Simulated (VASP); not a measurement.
SiC: band gap against strain

SiC (zinc blende, F-43m, 10.499 Å³/atom at rest, cube axes along x, y and z) under a strain ε along a cube axis (axis z), the other axes held. PBE in VASP (plane waves, PAW), 600 eV, 12×12×12 Γ-centred mesh, Gaussian smearing 0.05 eV; ions are relaxed within the symmetry of each cell. Gaps are the smallest on the run's k-mesh, which can miss an edge that lies off it, without spin-orbit coupling; in all rows the valence edge lies at Γ and the conduction edge at about 1.4 Å⁻¹ from Γ.

Here s stands for strain and Eg for gap.

| strain (%) | gap (eV) |
|---|---|
| 0.00 | 1.37 |
| 0.50 | 1.35 |
| 1.00 | 1.33 |
| 1.50 | 1.31 |
| 3.00 | ? |

Q: Fit Eg against s with a straight line, and predict the withheld value at s = 3.00.

A: Means: s 0.75000, Eg 1.340. About the means, the sum of products is -0.050000 and the sum of squares of s is 1.2500; the slope is their ratio. Least squares gives Eg = 1.370 - 0.0400·s. Residuals (row less fit): 0.000, 0.000, 0.000, 0.000; standard error 0.000 (degrees of freedom: 2). Over these rows the gap moves by -4.0 ± 0.3 eV per unit strain. At the withheld row, Eg = 1.370 - 0.0400 × 3.0 = 1.250 eV. The calculation gives 1.24 eV, 0.010 eV below the prediction (7.7 % of the range of Eg in the table). The row lies outside the fitted rows, so this is an extrapolation. The fitted rows scatter only by rounding.

Rows are the converged runs of the series near zero and its far end; series whose fitted rows scatter by over a few per cent of the range, as at a crossing or softening among them, aren't shown in this form. Most that stay on the fit to the last digits aren't either.
